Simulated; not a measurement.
## Response to strain in TiC

The reference is TiC in the rock salt structure (space group Fm-3m, No. 225; relaxed with 0.1 eV smearing).

```yaml
crystal:
  lattice:
    - [0.00000, 2.16392, 2.16392]
    - [2.16392, 0.00000, 2.16392]
    - [2.16392, 2.16392, 0.00000]
  atoms:
    - { symbol: Ti, position: [0.00000, 0.00000, 0.00000] }
    - { symbol: C, position: [0.50000, 0.50000, 0.50000] }
```

Strains are applied to the cell and any free atomic positions relax.

All numbers come from r2SCAN, PAW, 500 eV (no spin-orbit coupling).

Candidates:
(a) isotropic strain +1.50 %
(b) isotropic strain +2.50 %
(c) isotropic strain +3.00 %
(d) isotropic strain +2.00 %
(e) isotropic strain +0.50 %

Notes on the quantities. energy relative to the base: free energy F.

Problem. All five are expansions from the relaxed cell, so the energy rises with the strain. Estimate the energy relative to the base for each, in meV/atom, and list them highest first.

Solution. (c) isotropic strain +3.00 % (+62 meV/atom), (b) isotropic strain +2.50 % (+43 meV/atom), (d) isotropic strain +2.00 % (+28 meV/atom), (a) isotropic strain +1.50 % (+16 meV/atom), (e) isotropic strain +0.50 % (+1.8 meV/atom)

Stability against distortions was not tested. All final runs are without spin polarisation.
